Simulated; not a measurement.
Consider SnS₂ in the CdI2 type structure (space group P-3m1, No. 164; layered, stacked along the Cartesian z axis).

```yaml
crystal:
  lattice:
    - [3.66087, 0.00000, 0.00000]
    - [-1.83044, 3.17041, 0.00000]
    - [0.00000, 0.00000, 5.96417]
  atoms:
    - { symbol: Sn, position: [0.00000, 0.00000, 0.00000] }
    - { symbol: S, position: [0.33333, 0.66667, 0.24555] }
    - { symbol: S, position: [0.66667, 0.33333, 0.75445] }
```

Cartesian axes are those of the cell as printed.

Calculations: r2SCAN+rVV10/PAW, no SOC.

Before the change:

The volume per atom comes out as 23.07 Å³, the gap character is indirect, Γ → L–M (33 % along) and the band gap is 1.76 eV.

One thing is altered: tensile biaxial strain of 1.08 % in the plane normal to [001], as in epitaxy on a mismatched substrate; the out-of-plane cell vector and the atoms relax.

Problem. Estimate the effect on the valence-band top at Γ, volume per atom, gap character and band gap.

Solution. The valence-band top at Γ (three highest levels, from the VBM) is 0.00, -0.54, -0.54 eV; the volume per atom goes up by 0.294 Å³ (23.07 Å³ → 23.37 Å³); the gap character is still indirect, Γ → L–M (33 % along); the band gap drops by 0.13 eV, from 1.76 eV to 1.63 eV.

Whether these cells are dynamically stable was not tested.
